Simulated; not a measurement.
**Pb, response to strain**

The parent structure is Pb in the fcc (Cu type) structure (space group Fm-3m, No. 225; a = 4.934 Å; relaxed with 0.1 eV smearing).

Strains are applied to the cell and any free atomic positions relax.

Computed with DFT with PBEsol, PAW potentials and a 420 eV plane-wave cutoff, without spin-orbit coupling.

Notes on the quantities. energy relative to the base: free energy F.

```tsv
case	energy relative to the base	shortest interatomic distance
base	0 meV/atom	348.9 pm
isotropic strain −2.00 %	+17 meV/atom	341.9 pm
isotropic strain −1.50 %	+9.5 meV/atom	343.7 pm
isotropic strain −1.00 %	+4.1 meV/atom	345.4 pm
isotropic strain +0.50 %	+1.0 meV/atom	350.6 pm
isotropic strain +1.00 %	+3.9 meV/atom	352.4 pm
isotropic strain +1.50 %	+8.5 meV/atom	354.1 pm
isotropic strain +2.00 %	___	355.9 pm
isotropic strain +2.50 %	+23 meV/atom	357.6 pm
isotropic strain +3.00 %	+32 meV/atom	359.4 pm
```

What belongs in the blanks?


- isotropic strain +2.00 %, energy relative to the base: +15 meV/atom

No phonon test of stability was made.
